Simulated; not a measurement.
**VBiO4: pressure series**

The reference is VBiO4 (space group I4_1/a, No. 88).

```yaml
crystal:
  lattice:
    - [-2.58302, 2.58302, 5.88974]
    - [2.58302, -2.58302, 5.88974]
    - [2.58302, 2.58302, -5.88974]
  atoms:
    - { symbol: Bi, position: [0.75000, 0.25000, 0.50000] }
    - { symbol: Bi, position: [0.00000, 0.00000, 0.00000] }
    - { symbol: V, position: [0.25000, 0.75000, 0.50000] }
    - { symbol: V, position: [0.50000, 0.50000, 0.00000] }
    - { symbol: O, position: [0.07895, 0.96647, 0.38925] }
    - { symbol: O, position: [0.57722, 0.68970, 0.61075] }
    - { symbol: O, position: [0.71647, 0.82722, 0.38752] }
    - { symbol: O, position: [0.43970, 0.32895, 0.61248] }
    - { symbol: O, position: [0.67105, 0.28353, 0.11075] }
    - { symbol: O, position: [0.17278, 0.56030, 0.88925] }
    - { symbol: O, position: [0.03353, 0.42278, 0.11248] }
    - { symbol: O, position: [0.31030, 0.92105, 0.88752] }
```

Cell and atoms are relaxed at each pressure.

Levels (PAW, earlier PAW set): PBE (420 eV, scalar-relativistic without spin-orbit coupling); r2SCAN (500 eV, no spin-orbit coupling).

The base cell above is that of PBE; each level relaxes its own structures.

```csv
case,"volume per atom, PBE","volume per atom, r2SCAN"
pressure −2 GPa,13.32 Å³,12.89 Å³
pressure −1 GPa,13.21 Å³,12.79 Å³
pressure 0.9 GPa,13.00 Å³,(withheld)
pressure 2.1 GPa,12.89 Å³,12.52 Å³
pressure 4.5 GPa,12.66 Å³,(withheld)
pressure 9 GPa,12.30 Å³,(withheld)
pressure 15 GPa,11.88 Å³,11.63 Å³
pressure 22.5 GPa,11.44 Å³,11.22 Å³
pressure 30 GPa,11.06 Å³,(withheld)
```

Q: What belongs in the blanks?

A: 
- pressure 0.9 GPa, volume per atom, r2SCAN: 12.62 Å³
- pressure 4.5 GPa, volume per atom, r2SCAN: 12.32 Å³
- pressure 9 GPa, volume per atom, r2SCAN: 12.00 Å³
- pressure 30 GPa, volume per atom, r2SCAN: 10.87 Å³

PBE lies above r2SCAN in every row, by 0.19 Å³ to 0.43 Å³. They put the cases in the same order.

Load acts through the strain it causes; cell and atoms are relaxed under it. No phonon test of stability was made. Competing high-pressure phases were not computed. Starting moments on V died away for the base, as expected for V⁵⁺ with its empty d shell. All final runs are without spin polarisation.
